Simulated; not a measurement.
The reference is a 20-atom supercell of MoP (space group P-6m2, No. 187; a = 3.2409 Å, c = 3.1954 Å) at its relaxed geometry.

(Cell as relaxed with PBE.)

Levels (PAW, earlier PAW set): PBE (420 eV, scalar-relativistic without spin-orbit coupling); PBEsol (420 eV, scalar-relativistic without spin-orbit coupling).

Each level relaxes its own structure.

Perturbation: a neutral Li interstitial (started 2.03 Å from the nearest host atom), atoms relaxed at fixed cell, starting from a slightly rattled geometry.

```json
[
 {"quantity": "pressure", "PBE": "5.8 GPa", "PBEsol": "6.2 GPa"},
 {"quantity": "largest displacement of a host atom from its site in the perfect cell", "PBE": "0.15 Å", "PBEsol": "0.15 Å"},
 {"quantity": "final site of the added atom", "PBE": "3 P at 2.02 Å and 6 Mo at 2.48 Å", "PBEsol": "3 P at 2.00 Å and 6 Mo at 2.45 Å"}
]
```

PBE's pressure lies 0.4 GPa below PBEsol's; both put the added atom in the same kind of site, with 3 P and 6 Mo neighbours, at slightly shorter distances in PBEsol; the two agree on the largest displacement of a host atom from its site in the perfect cell. Neither level is exact; PBEsol is the comparison here, not a measurement.

The cell is small, so the values are those of an ordered compound at a high defect concentration; dilute-limit values will differ. All final runs are without spin polarisation. The cell with Li (LiMo10P10) has an odd electron count, run without spin; the 20-atom MoP supercell has an even one.
